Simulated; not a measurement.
Defect: O vacancy in Nb2O5 (C2/c), charge state +2. The step: a nearby O atom hops onto the vacant site; the atom moves 2.16 Å along (-0.15, -0.09, 0.10) of the unit cell; the moving atom starts with neighbours Nb at 1.85, Nb at 2.02 Å and ends with 2 Nb at 2.04, Nb at 2.25; O at 2.64 Å. DFT values are from the program (plane-wave PAW, 420 eV unless said) in a cell of 112 host sites, spin-restricted, static, with no finite-size correction. The charge state is imposed; whether it is stable for some Fermi level was not computed. Forms of the defect that were not tried may lie lower. The start lies 0.56 eV above the lowest site run (PBE). For the PBE band: the saddle point's order was not checked.

```
Level                                                              Forward barrier (eV)  Cost of the band or of the saddle's single point
-----------------------------------------------------------------  --------------------  ------------------------------------------------
CHGNet universal potential (has no charge state), its own band                     0.48                                                 -
PBE, the Γ point alone, band relaxed                                               0.34                           roughly 40 core-minutes
PBE, a 2×2×2 k-point mesh shifted by half a step, same geometries                  0.32                       very roughly 9 core-minutes
```

The program is a quantum-chemistry and plane-wave code.
